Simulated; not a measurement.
**One system, several functionals: GaN (wurtzite), pyramidal I {10-11} plane, cut in the gap of 0.52 Å between Ga and N layers, slip along 1/3<11-23>**

Plane waves (420 eV; r2SCAN 500 eV), PAW. Every level runs on PBE's geometry and lattice, references too; where a level's own lattice differs, its energies carry a bias. One fault in a tilted cell, atoms relaxed along the normal alone, height held. The relaxation kept the symmetry of its start, so a lower minimum of less symmetry isn't excluded. Γ-centred 8×5×2 mesh, Fermi-Dirac smearing of 0.05 eV. No spin-orbit coupling.

```csv
level,"highest fault energy of the shifts 1/6, 1/3, 1/2 and 2/3 (J/m²)",pressure of the bulk reference at PBE's lattice (GPa),cost of a single point against PBEsol's (rough)
LDA,5.16,-11.0,1.0
PBEsol,[?],-5.9,1
PBE,5.57,0.0,like PBEsol
r2SCAN,[?],[?],2
```

### Question
Fill in the missing entries.

### Answer

- PBEsol, highest fault energy of the shifts 1/6, 1/3, 1/2 and 2/3 (J/m²): 5.37
- r2SCAN, highest fault energy of the shifts 1/6, 1/3, 1/2 and 2/3 (J/m²): 5.69
- r2SCAN, pressure of the bulk reference at PBE's lattice (GPa): -6.1
